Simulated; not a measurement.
GaN (P6_3mc), the program with PBEsol with spin-orbit coupling, rigid bands: Condition of this run: spin-orbit coupling switched on. band gap 1.88 eV, N_c = 1.90e18 cm⁻³ and N_v = 8.94e19 cm⁻³ at 300 K, conductivity masses along x (a = (3.18, 0.00, 0.00) Å; b = (-1.59, 2.76, 0.00) Å; c = (0.00, 0.00, 5.19) Å) of 0.186 mₑ (electrons) and 1.44 mₑ (holes). Take k_BT = 0.02585 eV.

Question: What thermal injection velocity √(2k_BT/πm) limits a ballistic channel along the direction named?

Answer: 1.25e7 cm/s for electrons and 4.48e6 cm/s for holes, a ratio of √(m_h/m_e) = 2.78, for dilute carriers.

Question: Find the intrinsic carrier density and the intrinsic Fermi level.

Answer: n_i = √(N_c N_v) exp(−E_g/2k_BT) = 1.30e19 × exp(−36.36) = 2.1e3 cm⁻³. The level lies (k_BT/2) ln(N_v/N_c) = 50 meV from mid-gap (positive towards the conduction band). Each 0.1 eV added to the gap lowers n_i by a factor of 6.9.

Rigid, parabolic bands with the computed gap, which PBEsol puts far too low for GaN, so the real n_i is many orders of magnitude smaller; masses take one relaxation time for all states.
